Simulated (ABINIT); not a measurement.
How far to go with the plane-wave cutoff: BN (R3m, 2 atoms in the cell)

```xyz
2
Lattice="0.0000 1.7985 1.7985 1.7985 0.0000 1.7985 1.7985 1.7985 0.0000" Properties=species:S:1:pos:R:3 pbc="T T T"
B      0.0289     0.0289     0.0289
N      0.8992     0.8992     0.8992
```

Method of the run: PBE, PAW (JTH v2.0 PBE PAW) (plane waves; ABINIT).

Base settings: pseudos = [B.GGA_PBE-JTH.xml, N.GGA_PBE-JTH.xml]; ecut = 26 Ha; pawecutdg = 52 Ha; pawxcdev = 0; occopt = 3; tsmear = 0.02 eV; ngkpt = 4 4 4; nshiftk = 1; shiftk = 0 0 0; potentials = JTH v2.0 PBE PAW.

Moved along: pawecutdg.

The second cell is the first with its lattice scaled by 0.98.

The mesh stays at the base's, so the ladder's end is converged at best in this setting alone.

Only quantities that move along the ladder and can be compared are tabulated.

The count of work is k-points × plane waves × bands × iterations; it is no time. 

The starting cell has typed, rounded lattice constants, without a prior relaxation at this level. Its lattice was rescaled by up to half a per cent. One atom was moved a little off its site on purpose. In the base run, with a pressure of about 10 GPa the cell is away from its equilibrium volume at this level. In the base run, forces exceed 1 eV/Å. A gap is left out here, as mesh or smearing make it unsure.

| ecut | free energy less the last step's (meV/atom) | energy of the compressed cell less the first (meV/atom) | pressure (GPa) | largest difference of a force vector from the last step's (eV/Å) | count of work / last |
|---|---|---|---|---|---|
| 9.1 Ha | 2574.46 | 125.66 | -110.29 | 0.203 | 0.058 |
| 10 Ha | 1898.58 | 119.80 | -91.61 | 0.177 | 0.068 |
| 12 Ha | 1058.45 | 16.09 | -62.18 | 0.060 | 0.076 |
| 13 Ha | 749.56 | 24.96 | -48.35 | 0.047 | 0.087 |
| 14 Ha | 516.15 | 75.15 | -35.81 | 0.050 | 0.11 |
| 16 Ha | 239.56 | 63.31 | -16.83 | 0.041 | 0.14 |
| 18 Ha | 109.72 | 47.15 | -4.71 | 0.015 | 0.16 |
| 21 Ha | 31.27 | 48.24 | 5.38 | 0.001 | 0.20 |
| 23 Ha | 14.94 | 50.32 | 8.65 | 0.000 | 0.23 |
| 26 Ha | 9.45 | 50.78 | 10.47 | 0.002 | 0.27 |
| 29 Ha | 9.12 | 50.67 | 10.44 | 0.002 | 0.33 |
| 31 Ha | 8.47 | 50.61 | 10.25 | 0.002 | 0.36 |
| 35 Ha | 5.93 | 50.54 | 10.00 | 0.000 | 0.42 |
| 39 Ha | 3.17 | 50.47 | 10.03 | 0.000 | 0.50 |
| 46 Ha | 0.63 | 50.38 | 10.27 | 0.000 | 0.64 |
| 52 Ha | 0.09 | 50.38 | 10.42 | 0.000 | 0.77 |
| 62 Ha | 0.00 | 50.40 | 10.40 | 0.000 | 1.0 |

Coarsest ecut that holds the free energy within 5 meV/atom of the last step, with all finer ones: 39 Ha; the step before is off by 5.9 meV/atom.

Coarsest ecut that holds the forces within 0.005 eV/Å of the last step, with all finer ones: 21 Ha, at 0.20 of the last step's count of work; the step before is off by 0.015 eV/Å.

Coarsest ecut that holds the energy of the compressed cell less the first within 1 meV/atom of the last step, with all finer ones: 23 Ha, at 0.23 of the last step's count of work; the step before is off by 2.2 meV/atom.

The energy difference between the two cells stays within 1 meV/atom of the last step's from 23 Ha on, the total only from 46 Ha on: much of the error is common to both cells and cancels.

Two neighbours can agree and both be off: 26 Ha and 29 Ha differ by 0.33 meV/atom in the free energy, yet lie about 9.1 meV/atom from the last step.

At the lowest cutoff the pressure lies 121 GPa under the last step's, the usual sign of Pulay stress in an incomplete plane-wave basis.
